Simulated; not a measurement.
The starting structures come from a database of crystals and need not be the phases stable at ambient conditions.

 Where the default PAW files enter, the runs use the earlier of the program's two default sets.

```yaml
crystal:
  lattice:
    - [3.89368, 0.00000, 0.00000]
    - [0.00000, 5.50649, 0.00000]
    - [1.94684, 2.75325, 1.94684]
  atoms:
    - { symbol: Cd, position: [0.00000, 0.00000, 0.00000] }
    - { symbol: S, position: [0.00000, 0.50000, 0.00000] }
```

Space group of this cell: Fm-3m, rock salt. The cell is taken as given; by r2SCAN its mean pressure is -2.2 GPa.

Transport runs along the normal of the first two printed cell vectors, the (110) plane of the conventional cell.

The gap is the functional's own, uncorrected, and κ follows it; spin-orbit coupling is left out. κ is read at the computed energy nearest mid-gap.

Question: Give the band gap and the smallest decay constant κ at that energy that r2SCAN yields.

Answer: Gap 0.74 eV on a 16×16×16 mesh; κ = 0.123 1/Å, at the zone centre, read 0.39 eV above the valence band top.
